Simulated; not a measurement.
SrTiO3 under load, held in the cubic structure (space group Pm-3m; at this pressure the real crystal tilts its octahedra and turns tetragonal), PBEsol, rigid bands. Condition of this run: hydrostatic pressure 15 GPa (the target of the relaxation). Band gap 1.97 eV, N_c = 6.76e19 cm⁻³ and N_v = 2.62e20 cm⁻³ at 300 K, conductivity masses of 0.580 mₑ (electrons) and 1.73 mₑ (holes). Take k_BT = 0.02585 eV.

Q: What built-in voltage has an abrupt junction with N_A = 1e16 and N_D = 1e18 cm⁻³, all dopants ionised?

A: V_bi = E_g/e − (k_BT/e) ln(N_c N_v/(N_A N_D)) = 1.97 − 0.02585 × 14.39 = 1.60 V, for the computed gap.

Q: A film of it is 2 nm thick. Estimate the confinement energies in an infinite well.

A: ħ²π²/(2m t²) = 0.376 eV·nm²/(m/mₑ × t²) gives 162 meV for electrons and 54.3 meV for holes, so the gap would widen to about 2.19 eV. Finite barriers and nonparabolic bands lower this, and with several valleys or bands the heaviest mass along the normal sets the lowest level, not this average.

Q: Find the intrinsic carrier density and the intrinsic Fermi level.

A: n_i = √(N_c N_v) exp(−E_g/2k_BT) = 1.33e20 × exp(−38.10) = 3.8e3 cm⁻³. The level lies (k_BT/2) ln(N_v/N_c) = 18 meV from mid-gap (positive towards the conduction band). Each 0.1 eV added to the gap lowers n_i by a factor of 6.9.

Rigid bands with the computed gap, which PBEsol makes much too small, so the real built-in voltage is higher and the real n_i lower by orders of magnitude; masses take one relaxation time for all states. Spin-orbit coupling is left out; where it splits the top of the valence band, N_v and the p-type Seebeck coefficient come out somewhat high without it.
